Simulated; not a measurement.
Output of an unnamed-code run (abridged):

```
WARN output.stress: scf.convergence.dr2_threshold = 1e-7 eV (the SCF's general default) is looser than the 2e-10 eV advised for a printed stress (1e-10 eV for …
WARN output.stress: scf.exx.energy_threshold = 1e-6 eV is looser than the 2e-8 eV advised for a stress under a hybrid functional (1e-8 eV for each atom of the …
WARN dft: RAYON_NUM_THREADS=1 ignored (pool sized by the plan → 1); use --threads N
Pseudopotentials: kind: paw
Pseudopotential: Cd, paw, valence charge 20
Pseudopotential: Se, paw, valence charge 16
davidson cushion auto → on  (no smearing: the cushion is to keep the highest requested band from converging to the state above it …
Crystal: 2 atoms, lattice volume = 54.697 Å³
Basis set: ecut = 420 eV, 1067 PW (Γ), exchange–correlation on 60×60×60 points (8 copies of the dense FFT grid, shifted against one another)
Bands: 22, of which v1, the nominal top of the filled ones, is band 18 counted from 1 (17 counted from 0)
Symmetry: 24 space group operations
Space group: F-43m (ITA 216), of the structure as read, at distance tolerance 3.8e-5 Å
k-points: 10 of 125 (time reversal used)
PAW frozen core: Cd, regenerated for the run's functional, and the local potential with it
PAW frozen core: Se, regenerated for the run's functional, and the local potential with it
Initial density: superposition of atomic densities (chi_scale 0.1, normalization cell, long waves kept (reshape's long-wave potential 0.00 eV rms))
Initial wavefunctions: pseudopotential atomic-orbital guess
Eigensolver: davidson
Functional: x = pbe(κ = 0.804, μ = 0.2195149727645171), c = pbe(β = 0.06672455060314922), warm-up for x = 0.75 pbe(κ = 0.804, μ = 0.2195149727645171) + 0.25 exact, c = pbe(β = 0.06672455060314922)
   [... inner SCF lines left out ...]
SCF 1 stopped early in 5 iterations: F = -13724.801686 eV  dr2 = 5.35e-6
Functional: x = 0.75 pbe(κ = 0.804, μ = 0.2195149727645171) + 0.25 exact, c = pbe(β = 0.06672455060314922)
Exchange kernel: α = 0.2500, full range, Wigner–Seitz truncation, v(0) = 12488.0767 eV·Å³, q-mesh 5×5×5, nearest image of the exchange supercell L = 21.30 Å, …
SCF 2 stopped early in 6 iterations: F = -13729.457911 eV  dr2 = 1.92e-6
hybrid outer 1: dexx = +1.335e-2 eV, tail = 7.09e-5 eV
Exchange kernel: α = 0.2500, full range, Wigner–Seitz truncation, v(0) = 12488.0767 eV·Å³, q-mesh 5×5×5, nearest image of the exchange supercell L = 21.30 Å, …
SCF 3 converged in 4 iterations: F = -13729.458214 eV  dr2 = 2.07e-9
hybrid outer 2: dexx = +9.173e-7 eV, tail = 4.79e-8 eV, Δε = 3.56e-3 eV (about 1.38e-4 eV left of the loop's levels)
hybrid SCF converged: 2 outer / 10 inner (+5 warm-up), last move |dexx| = 9.17e-7 eV, tail = 4.79e-8 eV
Stability not checked (fock_operator)
Free energy (F): -13729.458214 eV
Frozen-core exchange: fock
Harris-Foulkes:  -13729.458214 eV  (|F-HF|=4.22e-10)
Internal energy: -13729.458214 eV  (E = F + TS)
E sigma→0 (E₀):  -13729.458214 eV
Fermi energy:    6.776209 eV
--- Per-component energies (eV) ---
  E_band       = -1004.266154
  E_kinetic    = 552.582475
  E_local      = -6561.210929  (includes V_loc(G=0)·N_el)
  E_nonlocal   = -235.224657
  E_hartree    = 3198.465995
  E_xc         = -186.785702
  E_vxc        = -221.518298  (∫ρ·V_xc dr)
  E_exx        = -171.704551  (= α·E_x^exact, valence–valence)
  E_paw        = -6116.916557  (= ΣΔE_a)
  E_vpaw       = -592.419852  (= ΣTr[D̂ρ^β])
  E_aug_tail   = -0.000084  (compensation charges beyond the density's cutoff)
  E_ewald      = -4206.958012
  E_core_change = -1.706191  (= ΣΔE_core)
  E_smearing   = -0.000000  (= −TS)
  E_closure    = 0.000000  (closes the sum)
  Σ components = -13729.458214   (vs F -13729.458214, Δ=-1.82e-12)
--- Forces (eV/Å), atoms counted from 1 ---
  atom   1  Cd    -0.00000000     0.00000000     0.00000000
  atom   2  Se     0.00000000     0.00000000    -0.00000000
  max |Σ_I F_I| component: 8.21e-17 eV/Å
--- Stress (GPa, compression-positive) ---
        3.267343      -0.000000      -0.000000
        0.000000       3.267343       0.000000
       -0.000000       0.000000       3.267343
  P = ⅓ Tr σ = 3.2673 GPa (32.673 kbar)
  The stress holds the Pulay correction. Without it, at fixed plane waves, as pw.x and ABINIT print it: P = 3.1703 GPa
--- Band table (eV; the first three rows and the last of 10) ---
  k-point 0: bands = ["-100.1051", "-59.8217", "-59.8217", "-59.8217", "-43.5964", "-43.5964", "-43.5964", "-43.5921", "-43.5921", "-7.1626", "-2.5610", "-2.5610", "-2.5610", "-2.1497", "-2.1497", "6.7762", "6.7762", "6.7762", "9.0178", "14.4584", [...]
  k-point 1: bands = ["-100.1051", "-59.8217", "-59.8217", "-59.8216", "-43.5965", "-43.5965", "-43.5965", "-43.5921", "-43.5921", "-7.0132", "-2.5191", "-2.5191", "-2.4069", "-2.1506", "-2.1506", "4.5373", "6.4487", "6.4487", "10.5478", "14.2789", [...]
  k-point 2: bands = ["-100.1051", "-59.8216", "-59.8216", "-59.8216", "-43.5965", "-43.5965", "-43.5965", "-43.5921", "-43.5921", "-6.7705", "-2.4655", "-2.4655", "-2.1336", "-2.1336", "-1.9275", "2.2308", "5.9859", "5.9859", "10.8854", "15.0077", [...]
  k-point 9: bands = ["-100.1051", "-59.8218", "-59.8216", "-59.8214", "-43.5965", "-43.5965", "-43.5965", "-43.5921", "-43.5920", "-6.6304", "-2.3773", "-2.3661", "-2.2078", "-2.1312", "-1.6559", "2.4235", "4.1404", "4.8550", "13.3034", "13.4468", [...]
```

The structure:

```xyz
2
Lattice="0.0000 3.0129 3.0129 3.0129 0.0000 3.0129 3.0129 3.0129 0.0000" Properties=species:S:1:pos:R:3 pbc="T T T"
Cd     0.0000     0.0000     0.0000
Se     4.5193     4.5193     4.5193
```

Question: What input produced this log?

Answer: Other spellings and defaults could give the same log, and not every line can be read from it. The input that was run (DFT, PBE0, plane waves, PAW files made with PBE):

Unnamed-code input:
```yaml
# CdSe
crystal:
  lattice:
    - [0.00000000, 3.01285600, 3.01285600]
    - [3.01285600, 0.00000000, 3.01285600]
    - [3.01285600, 3.01285600, 0.00000000]
  atoms:
    - { symbol: Cd, position_ang: [0.00000000, 0.00000000, 0.00000000] }
    - { symbol: Se, position_ang: [4.51928400, 4.51928400, 4.51928400] }
basis:
  ecutwfc: 420.0 eV
kpoints:
  mp_grid: { grid: [5, 5, 5] }
hamiltonian:
  xc: pbe0
  pseudopotentials: { paw: { folder: ./paw }, kind: paw }
scf:
  occupations: { method: fixed }
output:
  forces: true
  eigenvalues: true
  stress: true
```

The starting cell comes from a database of computed structures (which also holds hypothetical and non-ambient phases and stackings), without a prior relaxation at this level. Its lattice was rescaled by a random factor within 2.5 % of one. With a pressure of about 3 GPa the cell is away from its equilibrium volume at this level. The unnamed code's pressure includes its estimate of the finite-basis (Pulay) stress.

The unnamed code is a program for electronic structure.
